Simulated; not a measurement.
zinc blende AlAs, (001) cell, strained to Ge -2.0% (held in plane at the lattice of Ge strained by -2 %): strain -1.35 and -1.35 % in plane, +1.23 % along the normal after relaxing.

```
CELL_PARAMETERS angstrom
      3.99610     0.00000     0.00000
      0.00000     3.99610     0.00000
      0.00000     0.00000     5.79904
ATOMIC_POSITIONS crystal
  Al 0.00000 0.00000 0.00000
  As 0.50000 0.00000 0.25000
  Al 0.50000 0.50000 0.50000
  As 0.00000 0.50000 0.75000
```

Methods: PBE (plane waves to 420 eV, PAW); PBE with spin-orbit coupling (plane waves to 420 eV, PAW); HSE06 (plane waves to 420 eV, PAW); HSE06 with spin-orbit coupling (plane waves to 420 eV, PAW). Geometries and values that name no level are of the first. Values not marked SOC have no spin–orbit coupling; PBE gaps are too small against experiment. Its k-point mesh 8×8×6, Fermi–Dirac width 0.01 eV. HSE06 ran on meshes of its own (5×5×4, 4×4×3); its edges and gaps are taken over the mesh and over extra points off it, mostly where PBE has its edges.

All levels ran on one geometry.

| level | mesh | gap (eV) | valence edge over the mean potential (eV) | conduction edge (eV) |
|---|---|---|---|---|
| PBE | 8×8×6 | 1.40 | 1.18 | 2.57 |
| HSE06 | 5×5×4 | 2.03 | 0.73 | 2.76 |
| PBE+SOC | 8×8×6 | 1.30 | 1.28 | 2.57 |
| HSE06+SOC | 4×4×3 | 1.93 | 0.84 | 2.76 |
